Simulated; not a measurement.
A constructed model of the (000-1) surface of wurtzite AlN, N-terminated, 2x2 Si adatom at H3 (bottom of the slab: 3 H on 4 bottom sites)

Method: r2SCAN, at the PBE geometry and the start's symmetry (plane waves to 500 eV, PAW).

Set-up: 44 atoms, 13.1 Å thick at the start with caps and adatoms (thin: gaps and levels are the slab's own); mesh 4x4x1; 0.025 eV smearing; dipole correction on; single point; on the structure that PBE left under its start's symmetry; spin-polarised, ending with about 1.0 μB a cell; orders that need a larger cell were not tried, no spin-orbit, no U. The program's check for a lower electronic state was not made. In PBE it is, or lies within 0.01 eV a 1x1 cell of, the lowest of the 2 structures of its composition computed so far; subsurface sites and larger cells were not tried.

```
Quantity                                                         Result
-----------------------------------------------  ----------------------
gap of the slab on its k-mesh                                   0.85 eV
highest filled level below the top vacuum level                 4.77 eV
magnetic moment of the cell                                     1.00 μB
cost                                             roughly 9 core-minutes
```
